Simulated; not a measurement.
Si under load (space group Imma), r2SCAN with spin-orbit coupling, rigid bands. Condition of this run: uniaxial stress along [110] of -2 GPa (compression positive) (the target of the relaxation). Band gap 0.65 eV, N_c = 1.16e19 cm⁻³ and N_v = 1.00e19 cm⁻³ at 300 K, conductivity masses along z (a = (0.02, 2.74, 2.71) Å; b = (2.74, 0.02, 2.71) Å; c = (2.75, 2.75, 0.00) Å) of 1.08 mₑ (electrons) and 0.339 mₑ (holes). Take k_BT = 0.02585 eV.

**Question.** What built-in voltage has an abrupt junction with N_A = 1e16 and N_D = 1e17 cm⁻³, all dopants ionised?

**Answer.** V_bi = E_g/e − (k_BT/e) ln(N_c N_v/(N_A N_D)) = 0.65 − 0.02585 × 11.66 = 0.35 V, for the computed gap.

**Question.** What thermal injection velocity √(2k_BT/πm) limits a ballistic channel along the direction named?

**Answer.** 5.18e6 cm/s for electrons and 9.24e6 cm/s for holes, a ratio of √(m_h/m_e) = 0.560, for dilute carriers.

**Question.** Find the intrinsic carrier density and the intrinsic Fermi level.

**Answer.** n_i = √(N_c N_v) exp(−E_g/2k_BT) = 1.08e19 × exp(−12.57) = 3.7e13 cm⁻³. The level lies (k_BT/2) ln(N_v/N_c) = -2 meV from mid-gap (positive towards the conduction band). Each 0.1 eV added to the gap lowers n_i by a factor of 6.9.

Rigid bands with the computed gap; masses take one relaxation time for all states.
